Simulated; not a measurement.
## Element substitutions in ZrO2

Consider ZrO2 (space group P2_1/c, No. 14; a = 5.1893 Å, b = 5.2418 Å, c = 5.3790 Å, α = γ = 90.00°, β = 99.67°).

Each row replaces one element on all its sites; cell and atoms are relaxed.

The values are results of Kohn–Sham DFT with the PBE functional, run with PAW and 420 eV plane waves, no spin-orbit coupling, earlier PAW set, not measurements.

| variant | gap character | width of the top valence band | band gap |
|---|---|---|---|
| base | indirect, Γ → Y₂ | 0.68 eV | 3.66 eV |
| O → F | indirect, B–Γ (75 % along) → k = (0.167, 0, 0.200) in the run's primitive reciprocal basis | 0.75 eV | 0.87 eV |
| Zr → Hf | indirect, Γ → Y₂ | ? | ? |
| Zr → Ti | indirect, Γ → k = (1/3, 0, -1/2) in the run's primitive reciprocal basis | 0.92 eV | 2.38 eV |

### Question
Some entries are withheld; estimate them.

### Answer

- Zr → Hf, width of the top valence band: 0.73 eV
- Zr → Hf, band gap: 4.04 eV

Spin-orbit coupling, missing from the scalar runs, can matter with Hf. No phonon test of stability was made. As relaxed here, ZrF2 is a hypothetical phase, not in the database extracts checked. The final runs are not spin-polarised. This is not the structure that TiO2 has at room temperature and ambient pressure.
